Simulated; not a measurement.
The band gap in a series of structures.

Cell A: BN (zinc blende, F-43m), 2 atoms in the cell, k-point mesh 16×16×16 on the run's own vectors.
```
CELL_PARAMETERS angstrom
      0.00000     1.81227     1.81227
      1.81227     0.00000     1.81227
      1.81227     1.81227     0.00000
ATOMIC_POSITIONS crystal
  B  0.00000 0.00000 0.00000
  N  0.25000 0.25000 0.25000
```

Cell B: BN (rock salt, Fm-3m), 2 atoms in the cell; this is a structure built by hand that this text hasn't matched to a measured one, k-point mesh 16×16×16 on the run's own vectors.
```
CELL_PARAMETERS angstrom
      0.00000     1.75168     1.75168
      1.75168     0.00000     1.75168
      1.75168     1.75168     0.00000
ATOMIC_POSITIONS crystal
  B  0.00000 0.00000 0.00000
  N  0.50000 0.50000 0.50000
```

Cell C: LiF (zinc blende, F-43m), 2 atoms in the cell; this is a structure built by hand that this text hasn't matched to a measured one, k-point mesh 14×14×14 on the run's own vectors.
```yaml
crystal:
  lattice:
    - [0.00000, 2.18167, 2.18167]
    - [2.18167, 0.00000, 2.18167]
    - [2.18167, 2.18167, 0.00000]
  atoms:
    - { symbol: Li, position: [0.00000, 0.00000, 0.00000] }
    - { symbol: F, position: [0.75000, 0.75000, 0.75000] }
```

Cell D: LiF (rock salt, Fm-3m), 2 atoms in the cell, k-point mesh 14×14×14 on the run's own vectors.
```
LiF
1.0
    0.00000     2.03359     2.03359
    2.03359     0.00000     2.03359
    2.03359     2.03359     0.00000
Li F
1 1
Direct
  0.00000   0.00000   0.00000
  0.50000   0.50000   0.50000
```

Plane-wave PAW calculations with the program, its default PAW set, cutoff 420 eV, 500 eV for r2SCAN. The structures are at rest with PBE; other levels are single points on them. Neutral cells; Fermi-Dirac smearing of at most 0.05 eV in the solids, energies taken to zero width. The lattices are those relaxed with PBE, so at other levels the solids can be strained, which adds to the spread. A dispersion term ran beside these levels; it doesn't touch the electrons. Gaps are highest filled to lowest empty Kohn-Sham level on the run's k-point mesh, states of defects and surfaces included; edges off the mesh make the true gap smaller, and under 0.08 eV counts as none.

Question: What does PBE give for the band gap of each cell (eV)?

Answer: 
| system | PBE |
|---|---|
| A | 4.46 (indirect) |
| B | 1.18 (indirect) |
| C | 7.65 (direct) |
| D | 8.83 (direct) |

With PBE the value is lowest for B and highest for D.

Question: How do the other levels compare?

Answer: 
| cell | r2SCAN |
|---|---|
| A | 4.99 (indirect) |
| B | 1.31 (indirect) |
| C | 8.37 (direct) |
| D | 9.79 (direct) |

With r2SCAN the value is lowest for B and highest for D.
